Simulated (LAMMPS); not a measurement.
Quenches with several potentials: a melt of CdTe (zinc blende), cooled from 2020 K to 300 K at 3e+12 K/s, at zero pressure.

Models:
- CdTe.sw: classical MD, pair style sw, file CdTe.sw (LAMMPS); Wang, Stroud and Markworth, Phys Rev B, 40, 3129 (1989).
- CdTeZnSeHgS0.sw: classical MD, pair style sw, file CdTeZnSeHgS0.sw (LAMMPS); Zhou, Ward, Martin, van Swol, Cruz-Campa, and D. Zubia, Phys. Rev. B, 88, 085309 (2013).
- bond-order CdTeSe.bop.table: classical MD, pair style bop, file CdTeSe.bop.table (LAMMPS); Zhou, Foster, van Swol, Martin, and Wong, J. Phys. Chem., 118, 20661 (2014)
- bond-order CdZnTe_v2.bop.table: classical MD, pair style bop, file CdZnTe_v2.bop.table (LAMMPS); Ward, Zhou, Wong, and Doty, J. Mol. Model., 19, 5469 (2013)

```tsv
potential	state	density	coordination number of Cd by Te	most common Te-Cd-Te angle	energy above the crystal	rough cost (ms per atom and simulated ps)
bond-order CdTeSe.bop.table	glass	5.94 g/cm³ (one sample)	3.84 (counted to 3.50 Å)	at the 3° bin centred on 100.5°, after smoothing over three bins (mean of all 109°)	-	30 to 100
bond-order CdZnTe_v2.bop.table	glass	6.08 g/cm³ (one sample)	3.78 (counted to 3.42 Å)	at the 3° bin centred on 109.5°, after smoothing over three bins (mean of all 110°)	-	30 to 100
CdTe.sw	glass	5.53 g/cm³ (one sample)	3.48 (counted to 3.58 Å)	at the 3° bin centred on 109.5°, after smoothing over three bins (mean of all 109°)	0.190 eV/atom	0.3 to 1
CdTeZnSeHgS0.sw	glass	5.65 g/cm³ (one sample)	3.78 (counted to 3.54 Å)	at the 3° bin centred on 109.5°, after smoothing over three bins (mean of all 109°)	0.222 eV/atom	1 to 3
```

The two bond-order glasses have only 64 atoms each, the two sw glasses 1728. Both bond-order files give the same energy and volume for the CdTe crystal, so the differences between their two glasses may be scatter between small samples rather than an effect of the potential. With CdTeSe.bop.table the hot liquid had also swollen to about 71 Å³ per atom at the start of cooling, and shrank to about 41 Å³ by 1877 K.

Costs are rough: whole-run CPU time with set-up and analysis, from shared machines, in bands a factor of about three wide.

Caution: the real compound melts congruently only under the pressure of its own vapour and loses its more volatile element when open.
